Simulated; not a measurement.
**A computed series for HfB2: response to strain**

The reference is HfB₂ (space group P6/mmm, No. 191; a = 3.128 Å, c = 3.446 Å; relaxed with 0.1 eV smearing). Axes: x lies along a and z along c of the hexagonal cell.

Strains are applied to the cell and any free atomic positions relax.

All numbers come from an electronic-structure code, PBEsol, PAW, cutoff 420 eV, scalar-relativistic without spin-orbit coupling.

Candidates:
(a) tensor shear ε_xz = +1.71 %
(b) tensor shear ε_xz = +1.14 %
(c) tensor shear ε_xz = +2.00 %
(d) tensor shear ε_xz = +0.29 %
(e) tensor shear ε_xz = +1.43 %

Notes on the quantities. energy relative to the base: free energy F.

Q: Order them by energy relative to the base, highest first.

A: (c) tensor shear ε_xz = +2.00 % (+13 meV/atom), (a) tensor shear ε_xz = +1.71 % (+9.8 meV/atom), (e) tensor shear ε_xz = +1.43 % (+6.9 meV/atom), (b) tensor shear ε_xz = +1.14 % (+4.4 meV/atom), (d) tensor shear ε_xz = +0.29 % (+0.3 meV/atom)

Stability against distortions was not tested. All final runs are without spin polarisation.
